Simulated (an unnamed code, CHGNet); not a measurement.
**Ca2ZnN2 (I4/mmm, No. 139): lattice parameter c by level of theory**

No measured value is used here.

```json
[
 {"level (code)": "CHGNet-r²SCAN", "value (Å)": "12.637"},
 {"level (code)": "LDA (unnamed code)", "value (Å)": "12.293"},
 {"level (code)": "PBE (unnamed code)", "value (Å)": "…"},
 {"level (code)": "PBE-D3(BJ) (unnamed code)", "value (Å)": "12.487"},
 {"level (code)": "r²SCAN-D4 (unnamed code)", "value (Å)": "12.480"}
]
```

Some entries are withheld; supply them.


- PBE (unnamed code), value (Å): 12.586

The unnamed code's density-functional and Hartree–Fock values are scalar-relativistic unless marked +SOC, with PAW data made under PBE.

Machine-learned potentials (CHGNet-r²SCAN) are trained on DFT data: a solid inside that data is no test of them.
